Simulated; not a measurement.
Terminations of the (001) surface of zinc-blende AlP, measured from the surface 'β(2x4): three P dimers'. Atoms come from or go to: Al: fcc Al, P: black phosphorus. ΔE is the energy of forming the row's surface from that one (negative: downhill with these elements as reservoirs; where both Al and P change, it includes the energy of forming or breaking up AlP, so it is no ranking of stability in equilibrium with bulk AlP); the vacuum level's shift is aligned on the shared bottom. No zero-point or thermal terms. These are constructed structures in small cells; real faces may alloy, dewet or reconstruct in larger ones, and not all known structures of the face are among them. Slabs of about 12 Å with all that they carry, Fermi-Dirac smearing of 0.025 eV. Bottom of the slabs: anion dimers, one H a dimer. Relaxed from the named starts with such symmetry as they have, on meshes of like density; energies extrapolated to zero smearing; no spin-orbit coupling, no U. Spin-polarised runs, if any, are marked in brackets, and their order is one that fits the cell; the others ran without spin. A dash marks a value that is undefined for that row (no clear gap, or no work function of a gapped slab) or was not read reliably on its mesh.

The numbers are results of PBE (plane waves to 420 eV, PAW), not measurements.

| surface | atoms added per 1x1 | ΔE per 1x1 (eV) | slab gap (eV) | shift of the vacuum level (eV) |
|---|---|---|---|---|
| β(2x4): three P dimers | none | 0.00 | – | 0.00 |
| β2(4x2): two Al dimers on top, one in the trench | -0.5 Al, -1 P | 1.10 | – | -1.00 |
| c(4x4): three P ad-dimers on a full P plane | +1 P | ? | ? | -0.24 |
| β(4x2): three Al dimers | -0.25 Al, -0.75 P | ? | – | -1.62 |

Complete the blanks.


- c(4x4): three P ad-dimers on a full P plane, ΔE per 1x1 (eV): -0.41
- c(4x4): three P ad-dimers on a full P plane, slab gap (eV): 1.29
- β(4x2): three Al dimers, ΔE per 1x1 (eV): 0.87
